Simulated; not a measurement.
**What holes 3.0×10^21 cm⁻³ does to SnSe**

Start from SnSe (space group Pnma, No. 62; a = 11.230 Å, b = 4.112 Å, c = 4.236 Å).

Modification: hole doping at 3.0×10^21 cm⁻³ (0.587 per cell), with a uniform compensating background at fixed cell and a 300 K Fermi–Dirac width.

Level of theory: PBEsol-D3(BJ), spin-orbit coupling left out, earlier PAW set. k-mesh 4×11×11 (Γ-centred); smearing 0.0259 eV (Fermi–Dirac).

The gap between the host's bands falls by 0.05 eV, from 0.21 eV to 0.16 eV (uncertain: the edges found look like a band crossing or inverted bands; the changed cell) and the Fermi level relative to the doped band's edge (positive inside the band; to 0.05 eV) amounts to +0.70 eV.

Final structure:

```
SnSe
1.0
   11.22996     0.00000     0.00000
    0.00000     4.11178     0.00000
    0.00000     0.00000     4.23591
Sn Se
4 4
Direct
  0.62213   0.75000   0.57552
  0.87787   0.25000   0.07552
  0.37787   0.25000   0.42448
  0.12213   0.75000   0.92448
  0.36525   0.75000   0.96981
  0.13475   0.25000   0.46981
  0.63475   0.25000   0.03019
  0.86525   0.75000   0.53019
```
Cell charge +0.586781.

Cost of the whole job for the changed cell (relaxation, final SCF and bands): around 14 core-minutes (rough).

Charged cell with a jellium background: band edges are those of the host's band count, energies are not comparable with the neutral cell, and many-body gap narrowing is missing. Whether these cells are dynamically stable was not tested. The D3 term's C6 switches between coordination references near this geometry, which can add small steps to energies. A zero or small gap of SnSe can be the functional's error rather than a property of the material.
